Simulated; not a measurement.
Effect of holes 2.0×10^22 cm⁻³ on BaTiO3

Consider BaTiO$_{3}$ in the cubic perovskite structure (space group Pm-3m, No. 221; a = 4.0192 Å).

One thing is altered: hole doping at 2.0×10^22 cm⁻³ (1.30 per cell), with a uniform compensating background at fixed cell and a 300 K Fermi–Dirac width.

Computed with PBE, scalar-relativistic without spin-orbit coupling. k-mesh 12×12×12 (Γ-centred); smearing 0.0259 eV (Fermi–Dirac).

| quantity | base | changed | shift |
|---|---|---|---|
| gap between the host's bands | 1.78 eV | 2.28 eV | +0.50 eV |
| gap character | indirect, R → Γ | indirect, R → Γ | – |
| Fermi level relative to the doped band's edge (positive inside the band; to 0.05 eV) | – | +0.35 eV | – |

Charged cell with a jellium background: band edges are those of the host's band count, and energies are not comparable with the neutral cell. No symmetry-breaking start was tried, so stability is untested. No spin polarisation for BaTiO3.
